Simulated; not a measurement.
Response to strain in Mg2FeH6

Start from Mg2FeH6 (space group Fm-3m, No. 225; a = 6.3440 Å; non-magnetic). Axes: x, y, z lie along the cube axes.

Strains are applied to the cell and any free atomic positions relax; under biaxial strain the out-of-plane vector relaxes too.

Method: PBEsol (PAW, no SOC).

Notes on the quantities. energy relative to the base: free energy F.

```tsv
variant	energy relative to the base	largest internal atomic displacement	gap character	band gap	volume per atom
base	0 meV/atom	–	direct at X	1.80 eV	7.09 Å³
biaxial strain +4.61 %, plane normal [110]	+16 meV/atom	–	indirect, W → X	1.67 eV	7.61 Å³
isotropic strain −5.39 %	+57 meV/atom	0.059 Å	direct at X	1.92 eV	6.01 Å³
isotropic strain +0.31 %	+0.2 meV/atom	0.003 Å	direct at X	1.79 eV	7.16 Å³
uniaxial strain ε_xx = +1.02 %	+0.4 meV/atom	0.014 Å	direct at X	1.77 eV	7.16 Å³
```

A biaxial case was relaxed in a doubled cell and then solved in the primitive one. Relaxations started from symmetric cells, and stability against distortions was not tested. Competing phases were not computed, and the real material may leave this structure well within this range. Starting moments died away, wholly or in part, for the base; another magnetic solution may exist. The final runs are not spin-polarised. k-point labels follow each cell's own Brillouin zone.
